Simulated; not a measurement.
Consider the following.

Host crystal: anatase TiO2, with a band gap (PBE, scalar-relativistic without spin-orbit coupling).

End structure of CO on the 1x1 (101) surface of anatase TiO2 (cut with top plane O), one in a 2x1 cell, started at the site 'top O #2':

```xyz
38
Lattice="7.5975 0.0000 0.0000 1.8994 5.2090 0.0000 0.0000 0.0000 28.5000" Properties=species:S:1:pos:R:3 pbc="T T T"
O      1.8994     2.2734     9.5548
O      5.6981     2.2734     9.5548
Ti     1.8994     3.8696    10.4672
Ti     5.6981     3.8696    10.4672
O      3.7988     4.3968    10.2347
O      7.5975     4.3968    10.2347
O      3.7988     0.6610    10.9426
O      7.5975     0.6610    10.9426
Ti     1.8994     1.0646    10.9433
Ti     5.6981     1.0646    10.9433
O      1.8994     2.8956    11.9562
O      5.6981     2.8956    11.9562
O      1.8994     0.6402    13.0347
O      5.6981     0.6402    13.0347
Ti     1.9014     2.3790    13.9424
Ti     5.6956     2.3895    13.9489
O      3.7979     2.7993    13.9885
O      7.5982     2.8048    13.9777
O      1.9015     4.3204    14.4741
O      5.6959     4.3190    14.4792
Ti     3.7958     4.7231    14.5401
Ti     7.6010     4.7217    14.5115
O      1.8945     1.2832    15.4478
O      5.7030     1.2868    15.4462
O      3.7947     4.2336    16.5207
O      7.6011     4.2425    16.4793
Ti     1.8986     0.8576    17.4850
Ti     5.6984     0.8710    17.4787
O      3.7988     1.2745    17.4935
O      7.5975     1.2586    17.5063
O      1.8861     2.7497    18.1885
O      5.7114     2.7427    18.1859
Ti     3.7959     3.2601    18.0443
Ti     7.5998     3.2686    17.9631
O      3.8144     4.8934    18.9087
O      7.5829     4.8619    18.8807
C      3.7907     2.2245    20.3564
O      3.7807     1.7442    21.3806
```

Set-up: 38 atoms, 9.4 Å thick at the start under the adsorbate (thin: gaps and levels are the slab's own); mesh 3x4x1; 0.01 eV smearing; dipole correction on; 14 atoms held, the rest relaxed; no symmetry held; no spin, no spin-orbit, no U. At the end it is bonded to Ti. In D3-corrected PBE it is, or lies within 0.03 eV of, the lowest of the starts that converged.

A negative adsorption energy means that the adsorbate is more stable on the surface than in its reference.

### Question
Give the highest filled level below the top vacuum level at the level PBE with D3(BJ) dispersion run with an electronic-structure code.

### Answer
6.86 eV

### Question
Estimate the gap of the slab on its k-mesh that PBE with D3(BJ) dispersion returns for this input.

### Answer
2.51 eV

### Question
What adsorption energy against CO(g) does PBE with D3(BJ) dispersion give?

### Answer
-0.43 eV

### Question
Estimate the change of the step from the bottom to the top vacuum level, against the clean slab that PBE with D3(BJ) dispersion returns for this input.

### Answer
-0.65 eV
